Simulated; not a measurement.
Start from MoS2 in the 3R-MoS2 type structure (space group R3m, No. 160; a = 3.175 Å, c = 18.585 Å (hexagonal axes); layered, stacked along the Cartesian z axis).

Calculations: r2SCAN+rVV10 (PAW, no SOC).

One change was made to it. Results:

The lattice parameter a increases by 0.071 Å to 3.246 Å; the c/a ratio shrinks by 0.361, from 5.853 to 5.492.

Which of these changes matches the shifts?
(A) Mo → Si
(B) Mo → W
(C) Mo → Ir
(D) Mo → Re

D, Mo → Re. For comparison, the lattice parameter a in the other runs: Mo → Ir gives 3.360 Å; Mo → W gives 3.172 Å; Mo → Si gives 3.226 Å.

Other magnetic orders, which the real material may have, were not ruled out. Stability against distortions was not tested. As relaxed here, ReS2, IrS2 and SiS2 are hypothetical phases, not in the database extracts checked. ReS2 was run spin-polarised and ended ferromagnetic, with 0.82 μB per formula unit, unlike the real, distorted ReS2, which is non-magnetic; the other runs are not spin-polarised. An odd electron count without spin: IrS2. IrS2 changed shape or symmetry markedly on relaxing and may have left the parent's structure type. IrS2 has a high density of states at the Fermi level and may be magnetic at this level.
